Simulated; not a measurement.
**MoS2: thickness series**

Consider MoS2 in the 2H-MoS2 type structure (space group P6_3/mmc, No. 194; a = 3.1730 Å, c = 12.4361 Å; layered, stacked along the Cartesian z axis).

Free-standing slabs (3 atom(s) a layer) normal to the stacking axis with 15 Å of vacuum; in-plane cell relaxed.

Computed with r2SCAN+rVV10/PAW, no spin-orbit coupling.

Notes on the quantities. hole mass: in plane; layer's space group: with vacuum.

| case | hole mass | layer's space group | thickness between the outermost nuclei |
|---|---|---|---|
| 1 layer | 3.0 mₑ (at Γ) | P-6m2 (No. 187) | 3.11 Å |
| 2 layers | 1.1 mₑ (at Γ) | P-3m1 (No. 164) | 9.35 Å |
| 3 layers | 0.86 mₑ (at Γ) | P-6m2 (No. 187) | 15.58 Å |
| 4 layers | 0.78 mₑ (at Γ) | P-3m1 (No. 164) | 21.78 Å |

The levels and masses belong to the bands next to the band gap. For one layer, this calculation puts the valence band maximum at Γ, whereas real monolayers have it at K; spin-orbit coupling, left out here, splits the valence band at K and raises its upper edge. The one-layer mass is therefore not that of holes in a real monolayer. Effective masses come from finite differences of ±0.01 Å⁻¹. No phonon test of stability was made.
